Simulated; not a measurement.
Worked example: self-consistent single point of a defect of Pt (1 atoms in the cell) in the unnamed code.

Method of the run: LDA (PW92), default PAW files made with PBE (plane waves; the unnamed code).

The change in words: 2 x 1 x 1 supercell, one Pt atom taken out, nothing relaxed; kpoints.mp_grid.grid: 15 15 15 → 8 15 15. The host is body-centred cubic Pt, a hypothetical phase (real platinum is face-centred cubic). Reference geometry:
```
CELL_PARAMETERS angstrom
     -1.57947     1.57947     1.57947
      1.57947    -1.57947     1.57947
      1.57947     1.57947    -1.57947
ATOMIC_POSITIONS crystal
  Pt 0.00000 0.00000 0.00000
```

Reference input (self-consistent single point, DFT, LDA (PW92), plane waves, default PAW files made with PBE): basis.ecutwfc = 420 eV; kpoints.mp_grid.grid = 15 15 15; hamiltonian.xc = lda; hamiltonian.pseudopotentials = {kind: paw} (the program's default PAW files); scf.occupations.method = fermi_dirac; scf.occupations.width = 0.1 eV. This run's input differs from it in these lines:

Unnamed-code input:
```diff
@@ -2,3 +2,3 @@
   lattice:
-    - [-1.579467, 1.579467, 1.579467]
+    - [-3.158934, 3.158934, 3.158934]
     - [1.579467, -1.579467, 1.579467]
@@ -6,3 +6,3 @@
   atoms:
-    - { symbol: Pt, position: [0.000000, 0.000000, 0.000000] }
+    - { symbol: Pt, position: [0.500000, 0.000000, 0.000000] }
 basis:
@@ -10,3 +10,3 @@
 kpoints:
-  mp_grid: { grid: [15, 15, 15] }
+  mp_grid: { grid: [8, 15, 15] }
 hamiltonian:
```

Output, abridged:

```
SCF iter   1: F=—  HF=-12243.016923 eV  |F-HF|=—  |Δ(HF+E_count)|=         —  Δρ=1.19e-2  dr2=2.14e-2  ethr=1.77e-3  ⟨swp⟩=4.9  Hψ=32272  notcnv=0
all-band conjugate gradients solve this SCF's bands
preconditioner: auto → LDOS
SCF iter   2: F=—  HF=-12243.015408 eV  |F-HF|=—  |Δ(HF+E_count)|=   1.51e-3  Δρ=9.08e-3  dr2=1.25e-2  ethr=1.19e-4  ⟨swp⟩=2.7  Hψ=15153  notcnv=0
   [... lines left out ...]
SCF iter   5: F=—  HF=-12243.011759 eV  |F-HF|=—  |Δ(HF+E_count)|=   4.75e-6  Δρ=6.73e-5  dr2=1.37e-6  ethr=2.02e-7  ⟨swp⟩=2.3  Hψ=8543  notcnv=0
SCF iter   6: F=-12243.011759 eV  HF=-12243.011759 eV  |F-HF|=2.58e-8  |Δ(HF+E_count)|=   7.27e-8  Δρ=1.84e-5  dr2=6.27e-8  ethr=5.56e-10  ⟨swp⟩=3.8  Hψ=27353  notcnv=0
the search or the solves at the SCF's close seem to have found levels that the self-consistency loop had missed (the run counts 1) …
SCF 1 converged in 6 iterations: F = -12243.011759 eV  dr2 = 6.27e-8
Free energy (F): -12243.011759 eV
Internal energy: -12242.908955 eV  (E = F + TS)
E sigma→0 (E₀):  -12242.960357 eV
Entropy (-TS):   -0.102804 eV (-102.804 meV/atom)
Fermi energy:    7.095761 eV
--- Forces (eV/Å), atoms counted from 1 ---
  atom   1  Pt     0.00000000     0.00000000     0.00000000
--- Stress (GPa, compression-positive) ---
      -30.318496      -0.000009      -0.000009
       -0.000009     -13.023199      10.303175
       -0.000009      10.303175     -13.023199
  P = ⅓ Tr σ = -18.7883 GPa (-187.883 kbar)
  The stress holds the Pulay correction. Without it, at fixed plane waves, as pw.x and ABINIT print it: P = -18.8074 GPa
```

The run converged in 6 iterations. Against the reference run the free energy rises by 1.84 eV/atom. Half of all sites are empty in this small cell, so this is not the formation energy of an isolated vacancy.

The starting cell comes from a database of computed structures (which also holds hypothetical and non-ambient phases and stackings), without a prior relaxation at this level. Its lattice was rescaled by up to half a per cent. Spin-orbit coupling is off. Spin polarisation is off.

The mesh has a lower symmetry than the crystal, so small forces and shears that the space group forbids can appear.
